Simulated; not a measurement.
A structure of cubic KTaO3 (1 1 1) on wurtzite AlN (0 0 1) (film strained to the substrate, started from cuts of the bulks and a machine-learned relaxation; slabs Al18N18 and K4Ta5O12, which can lie off the formulas) off equilibrium:

```yaml
crystal:
  lattice:
    - [5.42176, 0.00000, -0.00333]
    - [2.71088, 4.69538, -0.05693]
    - [1.33686, -1.38209, 27.67028]
  atoms:
    - { symbol: Al, position: [0.64531, 0.32029, 0.03273] }
    - { symbol: Al, position: [0.29776, 0.96713, 0.03565] }
    - { symbol: Al, position: [0.94507, 0.66306, 0.03826] }
    - { symbol: Al, position: [0.93898, 0.34935, 0.12814] }
    - { symbol: Al, position: [0.60395, 0.02030, 0.12816] }
    - { symbol: Al, position: [0.27460, 0.68284, 0.12824] }
    - { symbol: N, position: [0.61526, 0.34309, 0.10654] }
    - { symbol: N, position: [0.28075, 0.00917, 0.10772] }
    - { symbol: N, position: [0.94635, 0.67750, 0.10879] }
    - { symbol: N, position: [0.91353, 0.37688, 0.19701] }
    - { symbol: N, position: [0.57957, 0.04457, 0.19698] }
    - { symbol: N, position: [0.24717, 0.71062, 0.19706] }
    - { symbol: Al, position: [0.57068, 0.38552, 0.21960] }
    - { symbol: Al, position: [0.23730, 0.05241, 0.21975] }
    - { symbol: Al, position: [0.90388, 0.71906, 0.21947] }
    - { symbol: Al, position: [0.86383, 0.42145, 0.31020] }
    - { symbol: Al, position: [0.53229, 0.08816, 0.31039] }
    - { symbol: Al, position: [0.19927, 0.75265, 0.31039] }
    - { symbol: N, position: [0.54133, 0.41227, 0.28770] }
    - { symbol: N, position: [0.20812, 0.07899, 0.28813] }
    - { symbol: N, position: [0.87479, 0.74607, 0.28781] }
    - { symbol: N, position: [0.82927, 0.45096, 0.37847] }
    - { symbol: N, position: [0.49991, 0.11727, 0.37880] }
    - { symbol: N, position: [0.16836, 0.77871, 0.37882] }
    - { symbol: Al, position: [0.49068, 0.45670, 0.40245] }
    - { symbol: Al, position: [0.15411, 0.12544, 0.39975] }
    - { symbol: Al, position: [0.82296, 0.79028, 0.40072] }
    - { symbol: Al, position: [0.78320, 0.50043, 0.49421] }
    - { symbol: Al, position: [0.43690, 0.15304, 0.49041] }
    - { symbol: Al, position: [0.11134, 0.83334, 0.49028] }
    - { symbol: N, position: [0.45485, 0.48345, 0.47244] }
    - { symbol: N, position: [0.11543, 0.15683, 0.46687] }
    - { symbol: N, position: [0.78831, 0.82532, 0.46892] }
    - { symbol: N, position: [0.81314, 0.55862, 0.55849] }
    - { symbol: N, position: [0.33654, 0.04489, 0.55858] }
    - { symbol: N, position: [0.17486, 0.93990, 0.55987] }
    - { symbol: K, position: [0.63002, 0.98436, 0.64194] }
    - { symbol: Ta, position: [0.96591, 0.32680, 0.60823] }
    - { symbol: O, position: [0.12210, 0.49401, 0.65150] }
    - { symbol: O, position: [0.12303, 0.99488, 0.66104] }
    - { symbol: O, position: [0.62880, 0.47409, 0.65670] }
    - { symbol: K, position: [0.91802, 0.34416, 0.74076] }
    - { symbol: Ta, position: [0.27257, 0.66867, 0.69546] }
    - { symbol: O, position: [0.41577, 0.83277, 0.74706] }
    - { symbol: O, position: [0.41201, 0.34286, 0.74421] }
    - { symbol: O, position: [0.92232, 0.83489, 0.74516] }
    - { symbol: K, position: [0.21498, 0.70812, 0.82787] }
    - { symbol: Ta, position: [0.56789, 0.02567, 0.78374] }
    - { symbol: O, position: [0.71069, 0.20942, 0.83394] }
    - { symbol: O, position: [0.71089, 0.71726, 0.83492] }
    - { symbol: O, position: [0.21907, 0.20701, 0.83461] }
    - { symbol: K, position: [0.51086, 0.07622, 0.91713] }
    - { symbol: Ta, position: [0.86356, 0.39292, 0.87336] }
    - { symbol: O, position: [0.00757, 0.57462, 0.92351] }
    - { symbol: O, position: [0.99775, 0.09069, 0.92490] }
    - { symbol: O, position: [0.51569, 0.57616, 0.92321] }
    - { symbol: Ta, position: [0.16342, 0.75942, 0.95960] }
```

Level of theory: PBE (plane waves to 420 eV, PAW). No spin–orbit coupling; the runs are not spin-polarised. Its k-point mesh 5×5×1, Fermi–Dirac width 0.05 eV.

Question: What forces act on the atoms (eV/Å, in the order given), and what is the pressure?

Answer: 
| atom | Fx | Fy | Fz |
|---|---|---|---|
| Al1 | 0.094 | 0.052 | 0.698 |
| Al2 | 0.906 | 0.630 | 1.474 |
| Al3 | -0.640 | -0.615 | 1.121 |
| Al4 | -0.082 | 0.074 | 0.110 |
| Al5 | 0.055 | 0.044 | 0.177 |
| Al6 | -0.043 | -0.077 | 0.211 |
| N7 | -0.150 | -0.050 | -0.696 |
| N8 | -0.130 | -0.073 | -1.019 |
| N9 | 0.041 | 0.123 | -0.872 |
| N10 | -0.028 | -0.017 | 0.388 |
| N11 | -0.055 | 0.022 | 0.403 |
| N12 | -0.007 | -0.012 | 0.381 |
| Al13 | -0.022 | 0.009 | -0.569 |
| Al14 | -0.023 | -0.010 | -0.569 |
| Al15 | -0.009 | 0.009 | -0.589 |
| Al16 | -0.046 | 0.035 | -0.482 |
| Al17 | -0.020 | 0.019 | -0.463 |
| Al18 | -0.004 | -0.014 | -0.471 |
| N19 | 0.002 | 0.001 | 0.477 |
| N20 | -0.022 | 0.014 | 0.528 |
| N21 | -0.018 | -0.002 | 0.515 |
| N22 | 0.003 | 0.017 | 0.407 |
| N23 | -0.060 | -0.010 | 0.370 |
| N24 | 0.019 | 0.051 | 0.413 |
| Al25 | -0.062 | -0.050 | -0.436 |
| Al26 | -0.013 | 0.006 | -0.464 |
| Al27 | 0.051 | 0.087 | -0.374 |
| Al28 | 0.067 | 0.234 | -0.296 |
| Al29 | 0.027 | -0.420 | 0.184 |
| Al30 | 0.256 | -0.140 | 0.516 |
| N31 | 0.010 | -0.053 | 0.490 |
| N32 | -0.025 | 0.039 | 0.513 |
| N33 | 0.068 | 0.023 | 0.329 |
| N34 | -0.136 | -0.290 | -0.410 |
| N35 | 0.995 | 1.160 | -0.390 |
| N36 | -1.614 | 0.485 | -0.878 |
| K37 | -0.069 | -0.010 | 0.200 |
| Ta38 | 0.279 | -1.020 | 1.414 |
| O39 | 0.225 | -0.110 | -0.097 |
| O40 | 0.084 | -0.038 | 0.041 |
| O41 | 0.199 | -0.126 | -0.344 |
| K42 | 0.015 | -0.054 | 0.075 |
| Ta43 | -0.284 | 0.292 | 0.101 |
| O44 | 0.201 | 0.074 | -0.092 |
| O45 | 0.028 | -0.259 | 0.046 |
| O46 | -0.112 | 0.087 | -0.076 |
| K47 | 0.015 | -0.019 | 0.101 |
| Ta48 | -0.028 | 0.021 | 0.154 |
| O49 | 0.193 | 0.091 | 0.027 |
| O50 | 0.035 | -0.228 | 0.037 |
| O51 | -0.167 | 0.111 | 0.011 |
| K52 | 0.006 | -0.015 | -0.033 |
| Ta53 | 0.033 | 0.013 | -0.221 |
| O54 | -0.008 | 0.015 | -0.088 |
| O55 | 0.042 | -0.167 | -0.132 |
| O56 | -0.061 | -0.028 | -0.062 |
| Ta57 | -0.010 | 0.068 | -1.785 |

Pressure: 3.18 GPa.
